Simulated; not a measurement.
For ScSi (model structure, started from the CsCl type, Pm-3m, No. 221, 2 atoms in the cell), LDA (plane waves, PAW) gives:

```
Item                                   Value
------------------------------  ------------
equilibrium lattice constant a       3.248 Å
bulk modulus B0                     96.7 GPa
cohesive energy                 5.59 eV/atom
```

Question: What does r²SCAN (PAW) give for the same quantities?

Answer: 
- lattice constant a: 3.320 Å (increases by 2.2 %)
- bulk modulus: 87.4 GPa (shrinks by 9.6 %)
- cohesive energy: 4.72 eV/atom (shrinks by 0.87 eV/atom)

Changes are worked out from the printed values.

Unless a cell is named, each level is at its own relaxed cell (LDA 17.13, r²SCAN 18.29 Å³/atom).

The crystal itself was run without spin with LDA, r²SCAN; a magnetic state was not tried in these runs.

Caveats: the bulk modulus is −V dP/dV from two relaxed cells at ±2 % in volume (LDA, r²SCAN). The program's density-functional and Hartree–Fock values are scalar-relativistic unless marked +SOC, with PAW data made under PBE.

A model structure was made by putting elements into a prototype or built by hand; it is no filed structure, need not be a known phase, and can be a saddle point held by its symmetry.
